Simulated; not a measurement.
A periodic model of liquid or glassy (it is in mid-quench) IGZO (In10Ga10Zn10O40): The frame is taken from the quench, at a set temperature of 1035 K (mean kinetic temperature of the ramp that ends there 1120 K), run with the CHGNet potential and a short-range wall. O atoms were pushed apart under 1.9 Å during the dynamics, to hinder bonds among them. The volume is set by the preparation, not predicted. It is a model cell: composition and starting density were chosen by hand, and all elements were melted together. The stretch lasted under a few ps.

```yaml
crystal:
  lattice:
    - [9.83530, 0.00000, 0.00000]
    - [0.00000, 9.83530, 0.00000]
    - [0.00000, 0.00000, 9.83530]
  atoms:
    - { symbol: In, position: [0.01724, 0.05664, 0.00294] }
    - { symbol: In, position: [0.20996, 0.92671, 0.74186] }
    - { symbol: In, position: [0.96739, 0.35829, 0.77966] }
    - { symbol: In, position: [0.85983, 0.05150, 0.71018] }
    - { symbol: In, position: [0.31190, 0.88771, 0.04544] }
    - { symbol: In, position: [0.35337, 0.56011, 0.87454] }
    - { symbol: In, position: [0.02841, 0.68149, 0.90316] }
    - { symbol: In, position: [0.53596, 0.66660, 0.16035] }
    - { symbol: In, position: [0.15782, 0.61828, 0.59116] }
    - { symbol: In, position: [0.18882, 0.31800, 0.48353] }
    - { symbol: Ga, position: [0.36599, 0.82622, 0.44550] }
    - { symbol: Ga, position: [0.32557, 0.38937, 0.18978] }
    - { symbol: Ga, position: [0.50758, 0.49506, 0.54293] }
    - { symbol: Ga, position: [0.60615, 0.99653, 0.88984] }
    - { symbol: Ga, position: [0.60311, 0.99474, 0.22963] }
    - { symbol: Ga, position: [0.91573, 0.77657, 0.54368] }
    - { symbol: Ga, position: [0.80114, 0.55771, 0.02684] }
    - { symbol: Ga, position: [0.95001, 0.07662, 0.37095] }
    - { symbol: Ga, position: [0.58806, 0.33082, 0.73837] }
    - { symbol: Ga, position: [0.25085, 0.09861, 0.27137] }
    - { symbol: Zn, position: [0.75853, 0.23217, 0.01381] }
    - { symbol: Zn, position: [0.12387, 0.64237, 0.27933] }
    - { symbol: Zn, position: [0.38750, 0.21254, 0.90722] }
    - { symbol: Zn, position: [0.46383, 0.08826, 0.57027] }
    - { symbol: Zn, position: [0.96887, 0.35760, 0.18803] }
    - { symbol: Zn, position: [0.61894, 0.33546, 0.24036] }
    - { symbol: Zn, position: [0.63645, 0.84174, 0.50659] }
    - { symbol: Zn, position: [0.75867, 0.24352, 0.49771] }
    - { symbol: Zn, position: [0.89165, 0.76793, 0.22973] }
    - { symbol: Zn, position: [0.65160, 0.67653, 0.77101] }
    - { symbol: O, position: [0.77810, 0.40979, 0.14349] }
    - { symbol: O, position: [0.81847, 0.97732, 0.91227] }
    - { symbol: O, position: [0.06030, 0.15263, 0.79702] }
    - { symbol: O, position: [0.95451, 0.25563, 0.02465] }
    - { symbol: O, position: [0.67402, 0.15716, 0.19207] }
    - { symbol: O, position: [0.13953, 0.51605, 0.82722] }
    - { symbol: O, position: [0.78299, 0.25474, 0.68198] }
    - { symbol: O, position: [0.42600, 0.25305, 0.67704] }
    - { symbol: O, position: [0.35472, 0.38570, 0.99687] }
    - { symbol: O, position: [0.63281, 0.01574, 0.71201] }
    - { symbol: O, position: [0.05516, 0.42690, 0.59934] }
    - { symbol: O, position: [0.37309, 0.92248, 0.58724] }
    - { symbol: O, position: [0.48127, 0.68948, 0.45874] }
    - { symbol: O, position: [0.92329, 0.25649, 0.37893] }
    - { symbol: O, position: [0.32061, 0.48854, 0.51380] }
    - { symbol: O, position: [0.37731, 0.01377, 0.86282] }
    - { symbol: O, position: [0.64334, 0.63194, 0.96537] }
    - { symbol: O, position: [0.29269, 0.72474, 0.76041] }
    - { symbol: O, position: [0.12562, 0.88125, 0.92400] }
    - { symbol: O, position: [0.13600, 0.43823, 0.25055] }
    - { symbol: O, position: [0.93179, 0.98248, 0.19735] }
    - { symbol: O, position: [0.73392, 0.75668, 0.62904] }
    - { symbol: O, position: [0.02638, 0.79247, 0.67978] }
    - { symbol: O, position: [0.49101, 0.47265, 0.23284] }
    - { symbol: O, position: [0.19186, 0.74527, 0.41867] }
    - { symbol: O, position: [0.34820, 0.93291, 0.27149] }
    - { symbol: O, position: [0.58354, 0.02974, 0.41717] }
    - { symbol: O, position: [0.13283, 0.10652, 0.42501] }
    - { symbol: O, position: [0.87568, 0.53392, 0.83566] }
    - { symbol: O, position: [0.36211, 0.24807, 0.32565] }
    - { symbol: O, position: [0.96589, 0.65549, 0.10277] }
    - { symbol: O, position: [0.53513, 0.91808, 0.05610] }
    - { symbol: O, position: [0.61234, 0.35297, 0.47608] }
    - { symbol: O, position: [0.67360, 0.78484, 0.25891] }
    - { symbol: O, position: [0.20130, 0.07712, 0.10527] }
    - { symbol: O, position: [0.90683, 0.96002, 0.52272] }
    - { symbol: O, position: [0.60411, 0.22546, 0.89061] }
    - { symbol: O, position: [0.56672, 0.51253, 0.71726] }
    - { symbol: O, position: [0.34704, 0.67621, 0.05194] }
    - { symbol: O, position: [0.93262, 0.67063, 0.40594] }
```

The numbers are results of PBE, scalar-relativistic without spin-orbit coupling (plane waves to 420 eV, PAW), not measurements. Sampling: the zone centre alone; Fermi-Dirac width 0.1 eV; no spin polarisation.

Question: What static pressure (without the ions' kinetic part) does the frame have on this sampling and cutoff?

Answer: 2.18 GPa

Question: What forces act on the atoms?

Answer: 
```json
[
 {"atom": "In1", "Fx": "-1.02", "Fy": "-0.46", "Fz": "0.09"},
 {"atom": "In2", "Fx": "1.45", "Fy": "0.58", "Fz": "-1.64"},
 {"atom": "In3", "Fx": "1.72", "Fy": "-1.12", "Fz": "0.26"},
 {"atom": "In4", "Fx": "-0.56", "Fy": "-0.53", "Fz": "1.28"},
 {"atom": "In5", "Fx": "0.71", "Fy": "1.20", "Fz": "0.07"},
 {"atom": "In6", "Fx": "-1.19", "Fy": "-0.26", "Fz": "-0.25"},
 {"atom": "In7", "Fx": "1.50", "Fy": "0.66", "Fz": "-2.15"},
 {"atom": "In8", "Fx": "-0.23", "Fy": "0.27", "Fz": "-0.06"},
 {"atom": "In9", "Fx": "1.09", "Fy": "-0.50", "Fz": "1.61"},
 {"atom": "In10", "Fx": "0.35", "Fy": "-0.65", "Fz": "-0.76"},
 {"atom": "Ga11", "Fx": "-2.24", "Fy": "-1.05", "Fz": "-4.25"},
 {"atom": "Ga12", "Fx": "-0.24", "Fy": "0.16", "Fz": "0.24"},
 {"atom": "Ga13", "Fx": "-1.70", "Fy": "1.07", "Fz": "-3.73"},
 {"atom": "Ga14", "Fx": "-0.22", "Fy": "0.17", "Fz": "0.84"},
 {"atom": "Ga15", "Fx": "-0.47", "Fy": "-1.91", "Fz": "0.26"},
 {"atom": "Ga16", "Fx": "-2.57", "Fy": "0.19", "Fz": "0.05"},
 {"atom": "Ga17", "Fx": "0.33", "Fy": "-1.22", "Fz": "-0.62"},
 {"atom": "Ga18", "Fx": "0.59", "Fy": "-1.86", "Fz": "-1.39"},
 {"atom": "Ga19", "Fx": "1.41", "Fy": "-2.93", "Fz": "-0.63"},
 {"atom": "Ga20", "Fx": "1.04", "Fy": "-0.34", "Fz": "3.11"},
 {"atom": "Zn21", "Fx": "-0.27", "Fy": "-0.35", "Fz": "0.64"},
 {"atom": "Zn22", "Fx": "-0.61", "Fy": "-1.44", "Fz": "-0.09"},
 {"atom": "Zn23", "Fx": "-0.36", "Fy": "-0.66", "Fz": "-0.66"},
 {"atom": "Zn24", "Fx": "1.14", "Fy": "1.12", "Fz": "0.74"},
 {"atom": "Zn25", "Fx": "-0.15", "Fy": "-0.28", "Fz": "1.14"},
 {"atom": "Zn26", "Fx": "-0.01", "Fy": "-0.60", "Fz": "1.39"},
 {"atom": "Zn27", "Fx": "-1.92", "Fy": "1.61", "Fz": "-2.27"},
 {"atom": "Zn28", "Fx": "1.16", "Fy": "0.41", "Fz": "-2.16"},
 {"atom": "Zn29", "Fx": "-1.94", "Fy": "2.72", "Fz": "1.68"},
 {"atom": "Zn30", "Fx": "1.11", "Fy": "0.08", "Fz": "1.42"},
 {"atom": "O31", "Fx": "0.14", "Fy": "1.59", "Fz": "-0.66"},
 {"atom": "O32", "Fx": "-0.26", "Fy": "0.56", "Fz": "-0.17"},
 {"atom": "O33", "Fx": "-0.74", "Fy": "-1.03", "Fz": "-1.12"},
 {"atom": "O34", "Fx": "-0.48", "Fy": "0.54", "Fz": "-0.84"},
 {"atom": "O35", "Fx": "0.40", "Fy": "0.88", "Fz": "-1.12"},
 {"atom": "O36", "Fx": "0.64", "Fy": "0.18", "Fz": "0.65"},
 {"atom": "O37", "Fx": "0.40", "Fy": "0.97", "Fz": "1.81"},
 {"atom": "O38", "Fx": "-0.28", "Fy": "0.00", "Fz": "0.20"},
 {"atom": "O39", "Fx": "-0.07", "Fy": "-1.16", "Fz": "0.21"},
 {"atom": "O40", "Fx": "0.22", "Fy": "-0.52", "Fz": "-1.47"},
 {"atom": "O41", "Fx": "-0.25", "Fy": "0.01", "Fz": "-1.10"},
 {"atom": "O42", "Fx": "-1.37", "Fy": "2.21", "Fz": "3.01"},
 {"atom": "O43", "Fx": "2.50", "Fy": "-1.31", "Fz": "0.27"},
 {"atom": "O44", "Fx": "-1.41", "Fy": "0.84", "Fz": "-0.07"},
 {"atom": "O45", "Fx": "-0.52", "Fy": "-0.60", "Fz": "0.35"},
 {"atom": "O46", "Fx": "-0.19", "Fy": "0.66", "Fz": "0.67"},
 {"atom": "O47", "Fx": "-0.52", "Fy": "0.43", "Fz": "0.22"},
 {"atom": "O48", "Fx": "0.33", "Fy": "-0.63", "Fz": "-0.94"},
 {"atom": "O49", "Fx": "-1.18", "Fy": "-1.06", "Fz": "1.69"},
 {"atom": "O50", "Fx": "1.56", "Fy": "0.45", "Fz": "0.05"},
 {"atom": "O51", "Fx": "0.04", "Fy": "-0.77", "Fz": "1.70"},
 {"atom": "O52", "Fx": "2.28", "Fy": "-0.78", "Fz": "0.46"},
 {"atom": "O53", "Fx": "2.36", "Fy": "-0.84", "Fz": "2.72"},
 {"atom": "O54", "Fx": "-0.72", "Fy": "1.03", "Fz": "-0.13"},
 {"atom": "O55", "Fx": "0.45", "Fy": "0.44", "Fz": "0.54"},
 {"atom": "O56", "Fx": "0.87", "Fy": "-0.91", "Fz": "0.38"},
 {"atom": "O57", "Fx": "0.71", "Fy": "-1.32", "Fz": "0.67"},
 {"atom": "O58", "Fx": "1.48", "Fy": "0.39", "Fz": "-0.11"},
 {"atom": "O59", "Fx": "-1.79", "Fy": "1.36", "Fz": "2.06"},
 {"atom": "O60", "Fx": "-1.47", "Fy": "0.16", "Fz": "-1.09"},
 {"atom": "O61", "Fx": "-0.14", "Fy": "-1.35", "Fz": "-0.98"},
 {"atom": "O62", "Fx": "0.78", "Fy": "0.72", "Fz": "-0.13"},
 {"atom": "O63", "Fx": "-1.22", "Fy": "1.53", "Fz": "-0.51"},
 {"atom": "O64", "Fx": "0.88", "Fy": "1.39", "Fz": "0.29"},
 {"atom": "O65", "Fx": "0.13", "Fy": "0.35", "Fz": "-2.35"},
 {"atom": "O66", "Fx": "-0.72", "Fy": "2.29", "Fz": "-1.09"},
 {"atom": "O67", "Fx": "0.02", "Fy": "-0.24", "Fz": "1.85"},
 {"atom": "O68", "Fx": "-0.98", "Fy": "0.18", "Fz": "1.12"},
 {"atom": "O69", "Fx": "-0.01", "Fy": "0.50", "Fz": "1.28"},
 {"atom": "O70", "Fx": "0.24", "Fy": "-1.24", "Fz": "-2.47"}
]
```
(forces in eV/Å)
